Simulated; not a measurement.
Take ZrSiO$_{4}$ (space group I4_1/amd, No. 141) as the base.

```xyz
12
Lattice="-3.3082 3.3082 2.9883 3.3082 -3.3082 2.9883 3.3082 3.3082 -2.9883" Properties=species:S:1:pos:R:3 pbc="T T T"
O      3.3082     2.0884    -1.0820
O      3.3082     1.2198     2.5761
O      3.3082    -1.2198     2.5761
O      0.0000     1.2198     1.9064
O      1.2198     0.0000     4.0703
O      4.5279     0.0000     0.4122
O      2.0884     0.0000     0.4122
O      2.0884     3.3082     1.0820
Si     0.0000     0.0000     2.9883
Si     3.3082     0.0000     1.4942
Zr     0.0000     3.3082     1.4942
Zr     0.0000     0.0000     0.0000
```

Cartesian axes are those of the cell as printed.

Method: plane-wave PAW DFT at the PBEsol level (unnamed code 420 eV), no spin-orbit coupling.

It is then changed as follows: uniaxial strain ε_yy = −3.67 %, all other strain components held at zero; the atoms relax in the strained cell.

Q: Predict the stress tensor and what it implies for the stiffness.

A: Stress of the strained cell less that of the base (GPa, compression positive):
```
   3.00    0.00    0.00
   0.00   17.37    0.00
   0.00    0.00    6.37
```

Then −Δσ_ii/ε with ε = -0.0367 gives secant stiffness values (nonlinear terms included at this strain): C22 ≈ 473 GPa, C12 ≈ 82 GPa and C23 ≈ 173 GPa.

As a check, the harmonic strain energy −½ V₀ Δσ:ε is 22 meV/atom; the computed energy rise is 21 meV/atom.

Whether these cells are dynamically stable was not tested.
